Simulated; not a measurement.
H on the 1x1 (0001) surface of WC-type WN (cut with top plane W), one in a 2x2 cell: adsorption energies (eV for each) against ½ H2(g) (plane waves, PAW). Structures relaxed with PBE; the other functionals are single points on them, with slab and gas at the same level. No dispersion, zero-point or thermal terms. Rows are starts at which the adsorbate stayed; left out, since it moved away, changed or didn't bind there, or the run didn't converge: bridge W-W (span 2.9 Å).

Slab: 29 atoms, 8.6 Å thick at the start under the adsorbate (thin: gaps and levels are the slab's own); k 6x6x1, smearing 0.1 eV, dipole-corrected; 12 atoms held, the rest relaxed; each run with such symmetry as its start has; no spin, no spin-orbit, no U, no dispersion correction.

| site | PBE | RPBE |
|---|---|---|
| top W | -0.40 | -0.32 |
| over N at depth 1.4 Å | -0.71 | -0.56 |
| hollow W-W-W | -0.94 | -0.79 |

RPBE moves the energies by 0.13 eV on average against PBE and puts 'hollow W-W-W' lowest, as PBE does.

The program is an electronic-structure code.
